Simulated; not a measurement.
Base system: Mg2Sn (space group Fm-3m, No. 225; a = 6.818 Å; relaxed with 0.1 eV smearing). Axes: x, y, z lie along the cube axes.

Structures relaxed with PBE (PAW, scalar-relativistic without spin-orbit coupling).

Base:

Simulated powder pattern, Cu Kα, λ = 1.54184 Å (kinematic, ideal powder, no thermal factors, no anomalous dispersion; the 14 strongest lines at most, above 2 %, up to 2θ = 90°):

| 2θ (°) | I/Imax (%) | hkl |
|---|---|---|
| 22.59 | 100 | (111) |
| 26.14 | 16 | (200) |
| 37.31 | 84 | (220) |
| 44.05 | 51 | (311) |
| 46.12 | 4.8 | (222) |
| 53.78 | 14 | (400) |
| 59.06 | 21 | (331) |
| 60.76 | 6.3 | (420) |
| 67.28 | 28 | (422) |
| 71.97 | 15 | (511) |
| 79.53 | 8.6 | (440) |
| 83.98 | 15 | (531) |
| 85.45 | 3.2 | (442) |

Modification: compressive biaxial strain of 2.31 % in the plane normal to [001], as in epitaxy on a mismatched substrate; the out-of-plane cell vector and the atoms relax.

Problem. Where do the lines fall after the change?

Solution. 
Simulated powder pattern, Cu Kα, λ = 1.54184 Å (kinematic, ideal powder, no thermal factors, no anomalous dispersion; the 14 strongest lines at most, above 2 %, up to 2θ = 90°):

| 2θ (°) | I/Imax (%) | hkl |
|---|---|---|
| 22.83 | 100 | (111) |
| 25.70 | 5.9 | (002) |
| 26.77 | 11 | (200) |
| 37.45 | 57 | (202) |
| 38.22 | 27 | (220) |
| 43.63 | 18 | (113) |
| 44.99 | 33 | (311) |
| 55.16 | 9.0 | (400) |
| 59.38 | 14 | (313) |
| 60.47 | 6.6 | (331) |
| 67.06 | 9.7 | (224) |
| 68.59 | 18 | (422) |
| 73.83 | 7.2 | (511) |
| 79.90 | 5.8 | (404) |

The indices refer to the base's conventional cell; one index is shown for lines that coincide. The space group is now I4/mmm (No. 139).

Stability against distortions was not tested.
